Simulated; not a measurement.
Base system: Ta in the bcc (W type) structure (space group Im-3m, No. 229; a = 3.306 Å; relaxed with 0.1 eV smearing). Axes: x, y, z lie along the cube axes.

Calculations: r2SCAN, without spin-orbit coupling, earlier PAW set.

For the base:

| Property | Result |
|---|---|
| Pressure | 0.0 GPa |
| Shortest interatomic distance | 2.863 Å |

It is then changed as follows: uniaxial strain ε_zz = +2.77 %, all other strain components held at zero; the atoms relax in the strained cell.

Predict the new pressure.

The pressure (mean of the normal stresses, compression positive) goes from zero to -5.2 GPa.

Estimate the effect on the shortest interatomic distance.

The shortest interatomic distance grows by 0.027 Å (2.863 Å → 2.890 Å).

No phonon test of stability was made. The final runs are not spin-polarised.
